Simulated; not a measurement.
The reference is ZnSnP$_{2}$ in the chalcopyrite structure (space group I-42d, No. 122; a = 5.622 Å, c = 11.281 Å).

Levels (PAW): PBEsol (420 eV, no SOC); r2SCAN (500 eV, spin-orbit coupling left out); HSE06 (420 eV, without spin-orbit coupling).

One geometry, relaxed with PBEsol, under each level:

```csv
level,band gap,lowest conduction level above the VBM at special points,pressure
PBEsol,0.80 eV,Γ 0.80 eV; X 1.04 eV; M 1.23 eV; R 1.39 eV,0.00 GPa
r2SCAN,1.29 eV,Γ 1.29 eV; X 1.43 eV; M 1.57 eV; R 1.77 eV,0.97 GPa
HSE06,1.72 eV,Γ 1.72 eV; X 1.89 eV; M 1.97 eV,–
```

Single points use the geometry relaxed with PBEsol. Their cutoffs differ, which shifts pressures a little. Whether these cells are dynamically stable was not tested.
